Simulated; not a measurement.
The reference is AlP in the zinc blende structure (space group F-43m, No. 216; a = 5.479 Å).

The other end (x = 1) is BP in the zinc blende structure (space group F-43m, No. 216): 11.67 Å³/atom, gap 1.41 eV.

Computed with r2SCAN, no spin-orbit coupling.

Before the change:

- Valence-band top at Γ = 0.00, 0.00, 0.00 eV
- Band gap = 1.93 eV
- Volume per atom = 20.56 Å³

The change: a fraction x = 0.5 of the Al sites is given to B, ordered in a cell of 8 atoms (starting symmetry I-42d) and fully relaxed.

Tabulated Pauling electronegativity and covalent radius: Al 1.61, 1.21 Å; B 2.04, 0.84 Å.

Starting cell:

```xyz
8
Lattice="0.0000 -5.0515 0.0000 0.0000 0.0000 -5.0515 5.0515 2.5257 2.5257" Properties=species:S:1:pos:R:3 pbc="T T T"
P      1.2629    -3.7886    -3.7886
P      1.2629    -1.2629    -1.2629
P      3.7886    -1.2629     1.2629
P      3.7886     1.2629    -1.2629
B      0.0000     0.0000     0.0000
Al     0.0000    -2.5257    -2.5257
B      2.5257    -2.5257     0.0000
Al     2.5257     0.0000    -2.5257
```

Q: How does this affect the valence-band top at Γ, band gap and volume per atom?

A: The valence-band top at Γ (three highest levels, from the VBM) becomes 0.00, 0.00, -0.01 eV (base: 0.00, 0.00, 0.00 eV); the band gap decreases by 0.80 eV (1.93 eV → 1.13 eV); the volume per atom falls by 4.86 Å³, from 20.56 Å³ to 15.70 Å³.

Each cell is one ordered arrangement of few atoms, which overstates ordering effects compared with a random alloy. Stability against distortions was not tested.
